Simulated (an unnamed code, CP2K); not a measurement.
An unnamed-code input for a self-consistent single point of Ba2RuN2 (I4/mmm, 5 atoms in the cell) (DFT, LDA (PW92), plane waves, PAW files made with PBE):

Unnamed-code input:
```yaml
crystal:
  lattice:
    - [-2.099815, 2.099815, 6.608565]
    - [2.099815, -2.099815, 6.608565]
    - [2.099815, 2.099815, -6.608565]
  atoms:
    - { symbol: Ba, position: [0.139010, 0.139010, 0.000000] }
    - { symbol: Ba, position: [0.860990, 0.860990, 0.000000] }
    - { symbol: Ru, position: [0.500000, 0.500000, 0.000000] }
    - { symbol: N, position: [0.637960, 0.637960, 0.000000] }
    - { symbol: N, position: [0.362040, 0.362040, 0.000000] }
kpoints:
  mp_grid:
    grid: [6, 6, 6]
hamiltonian:
  xc: lda
  pseudopotentials:
    paw: { folder: ./paw }
    kind: paw
scf:
  occupations:
    method: fermi_dirac
    width: 0.0037 Ry
output:
  forces: true
  eigenvalues: true
  stress: true
```

Task: Give the CP2K input for the same structure, mesh, smearing and functional.

Result: This is the input that was run; spellings and numerical settings could be chosen otherwise.

```
&GLOBAL
  PROJECT calc
  RUN_TYPE ENERGY_FORCE
  PRINT_LEVEL MEDIUM
&END GLOBAL
&FORCE_EVAL
  METHOD Quickstep
  STRESS_TENSOR ANALYTICAL
  &DFT
    BASIS_SET_FILE_NAME BASIS_MOLOPT
    POTENTIAL_FILE_NAME GTH_POTENTIALS
    &QS
      METHOD GPW
      EPS_DEFAULT 1E-10
    &END QS
    &MGRID
      CUTOFF 500
      REL_CUTOFF 60
      NGRIDS 5
    &END MGRID
    &SCF
      SCF_GUESS ATOMIC
      EPS_SCF 1E-6
      MAX_SCF 100
      ADDED_MOS 8
      &DIAGONALIZATION
        ALGORITHM STANDARD
      &END DIAGONALIZATION
      &MIXING
        METHOD BROYDEN_MIXING
        ALPHA 0.4
        NBUFFER 10
        BETA 1
      &END MIXING
      &SMEAR ON
        METHOD FERMI_DIRAC
        ELECTRONIC_TEMPERATURE [K] 580.23
      &END SMEAR
    &END SCF
    &KPOINTS
      SCHEME MONKHORST-PACK 6 6 6
      GAMMA_CENTERED T
    &END KPOINTS
    &XC
      &XC_FUNCTIONAL PADE
      &END XC_FUNCTIONAL
    &END XC
    &PRINT
      &MO
        EIGENVALUES T
        OCCUPATION_NUMBERS T
        NDIGITS 8
        FILENAME mo
        &EACH
          QS_SCF 0
        &END EACH
        ADD_LAST NUMERIC
      &END MO
      &MULLIKEN ON
      &END MULLIKEN
    &END PRINT
  &END DFT
  &SUBSYS
    &CELL
      A 7.24510700 0.00000000 0.00000000
      B 4.81078900 5.41736900 0.00000000
      C -6.02794800 -2.70868400 2.96958700
      PERIODIC XYZ
    &END CELL
    &COORD
      SCALED
      Ba       0.13901000     0.13901000     0.00000000
      Ba       0.86099000     0.86099000     0.00000000
      Ru       0.50000000     0.50000000     0.00000000
      N        0.63796000     0.63796000     0.00000000
      N        0.36204000     0.36204000     0.00000000
    &END COORD
    &KIND Ba
      BASIS_SET DZVP-MOLOPT-SR-GTH-q10
      POTENTIAL GTH-PADE-q10
    &END KIND
    &KIND Ru
      BASIS_SET DZVP-MOLOPT-SR-GTH-q16
      POTENTIAL GTH-PADE-q16
    &END KIND
    &KIND N
      BASIS_SET DZVP-MOLOPT-SR-GTH-q5
      POTENTIAL GTH-PADE-q5
    &END KIND
  &END SUBSYS
  &PRINT
    &FORCES ON
    &END FORCES
    &STRESS_TENSOR ON
    &END STRESS_TENSOR
  &END PRINT
&END FORCE_EVAL
```

Basis, cutoffs, solver keys and any potentials are the target program's own. This input uses DFT LDA (Pade form), GPW, DZVP-MOLOPT-SR-GTH basis, GTH-PADE potentials (GTH_POTENTIALS). LDA parametrisations can differ slightly between programs. The width in Ry is rounded to four decimals.

The starting cell comes from a database of computed structures (which also holds hypothetical and non-ambient phases and stackings), without a prior relaxation at this level.
